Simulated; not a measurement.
Band-edge transport in semiconductors and insulators: TlBr (Pm-3m) under several functionals (unnamed code with spin-orbit coupling). The PBE cell:

```xyz
2
Lattice="3.9798 0.0000 0.0000 0.0000 3.9798 0.0000 0.0000 0.0000 3.9798" Properties=species:S:1:pos:R:3 pbc="T T T"
Tl     0.0000     0.0000     0.0000
Br     1.9899     1.9899     1.9899
```

```tsv
Functional	cell relaxed with	volume (Å³/atom)	band gap	electron conductivity mass	hole conductivity mass	Seebeck coefficient, n-type 1e19 cm⁻³
PBE	PBE+d3bj	31.52	1.25 eV	0.32 mₑ	0.43 mₑ	-159 μV/K
PBEsol	PBEsol+d3bj	28.36	0.63 eV	0.27 mₑ	0.29 mₑ	-142 μV/K
```

For the band gap, PBE gives 1.25 eV and PBEsol 0.63 eV: PBE lies 99 % above.

Masses are for dilute carriers at 300 K, harmonic means over directions unless an axis is named. Seebeck coefficients are for the stated density at 300 K, with one relaxation time for all states and whether or not that doping can be reached.

PBEsol with a dispersion correction tends to overbind, so the cell can be several per cent short, in bad cases over ten, which in TlBr (Pm-3m) narrows the gap. In other semiconductors, such as GaAs, a shorter cell widens it.
